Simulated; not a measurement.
The starting structures come from a database of crystals and need not be the phases stable at ambient conditions.

By PBEsol, the system below comes out a metal.

Consider the following.

```
CELL_PARAMETERS angstrom
      3.76515     0.00000     0.00000
      0.00000     3.76515     0.00000
      0.00000     0.00000     3.76515
ATOMIC_POSITIONS crystal
  Re 0.00000 0.00000 0.00000
  O  0.00000 0.50000 0.00000
  O  0.50000 0.00000 0.00000
  O  0.00000 0.00000 0.50000
```

The cell is taken as given; by PBEsol it stands under a pressure of -3.8 GPa.

The current flows along the normal of the first two printed cell vectors, the (001) plane of the conventional cell. No spin-orbit coupling; the value is a mean over 0.1 eV about the Fermi level.

Problem. Compute, with PBEsol, the ballistic conductance per area.

Solution. 0.50 × 10¹⁵ S/m² for both spins.
